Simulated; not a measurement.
Consider Al-vacancy pair (Al on one host In site, one In site vacant) in zinc-blende InP, charge state -3. The step: one In atom jumps into the vacancy from a nearby In site (Al-vacancy distance between ideal sites 4.21 Å throughout); the atom moves 3.90 Å along (0.46, 0.46, 0.00) of the unit cell; the moving atom starts with neighbours P at 2.56, 2 P at 2.61, P at 2.64 Å and ends with P at 2.56, 2 P at 2.62, P at 2.64 Å. DFT values are from the program (plane-wave PAW, 420 eV unless said) in a cell of 64 host sites, spin-restricted, static, with no finite-size correction. The charge state is imposed; whether it is stable for some Fermi level was not computed. Forms of the defect that were not tried may lie lower. The end lies 0.039 eV below the start (PBE, one k-point), though on ideal sites the two are equivalent by symmetry. For the PBE band: the saddle point's order was not checked.

| Level | Forward barrier (eV) | Cost of the band or of the saddle's single point |
|---|---|---|
| CHGNet universal potential (has no charge state), its own band | 0.70 | - |
| PBE, one k-point at (0.250, 0.250, 0.250), band relaxed | 1.43 | around 90 core-minutes (rough) |
| PBE, a 2×2×2 k-point mesh shifted by half a step, same geometries | 1.51 | around 4 core-minutes (rough) |
| r2SCAN at 500 eV, one k-point at (0.250, 0.250, 0.250), same geometries | [?] | very roughly 2.6 core-minutes |

Q: Some entries are withheld; supply them.

A: 
- r2SCAN at 500 eV, one k-point at (0.250, 0.250, 0.250), same geometries, Forward barrier (eV): 1.59

The program is an electronic-structure code.
